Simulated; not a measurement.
The parent structure is CdTe in the zinc blende structure (space group F-43m, No. 216; a = 6.618 Å).

(Cell as relaxed with PBE.)

Levels (PAW): PBE (420 eV, no SOC); PBEsol (420 eV, no spin-orbit coupling).

Each level relaxes its own structure.

```
base                      PBE    PBEsol
-------------------  --------  --------
volume per atom      36.23 Å³  34.16 Å³
lattice parameter a   6.618 Å   6.489 Å
band gap              0.59 eV   0.65 eV
```

Perturbation: a fraction x = 0.75 of the Cd sites is given to Hg, ordered in a cell of 8 atoms (starting symmetry P-4m2) and fully relaxed.

```
quantity                           PBE  PBEsol
-----------------------------  -------  ------
shortest interatomic distance  2.868 Å       ?
band gap                          zero       ?
```

Predict the PBEsol column.


- shortest interatomic distance, PBEsol: 2.811 Å
- band gap, PBEsol: zero

PBE's shortest interatomic distance lies 0.057 Å above PBEsol's (2.0 %); the two agree on the band gap. Neither level is exact; PBEsol is the comparison here, not a measurement.

These are small ordered cells, not random alloys; other orderings at the same x differ. Spin-orbit coupling, missing from the scalar runs, can matter with Hg and Te. No phonon test of stability was made. The final runs are not spin-polarised. The zero or small gap of CdHg3Te4 and HgTe can change with the level of theory.
